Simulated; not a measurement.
Surface energy of the (0001) surface of MgB2 in its 1x1 cell (cut with top plane Mg, bottom plane 2 B), outermost plane spacing 1.76 Å in the ideal cut, worked from total energies, which count from the potentials' own zero.

Level of theory: PBE (plane waves to 420 eV, PAW).

Model: 12-atom slab, B8Mg4, 12.3 Å thick at the start, 14x14x1 mesh, Fermi-Dirac 0.1 eV, dipole correction, all atoms relaxed; held to the start's symmetry, so lower structures may exist; no spin, no spin-orbit, no U.

| quantity | value |
|---|---|
| slab, B8Mg4 | -8942.0693 eV |
| bulk cell, B2Mg, on the slab's in-plane mesh | -2236.0218 eV |
| area of one face | 8.196 Å² |

Question: What surface energy follows, as the mean over the slab's two faces?

Answer: the slab holds N = 4 bulk cells, so E(slab) − N·E(bulk) = 2.018 eV. Divided by 2A = 16.39 Å² this is 123.1 meV/Å², and with 1 eV/Å² = 16.02 J/m², γ = 1.97 J/m².
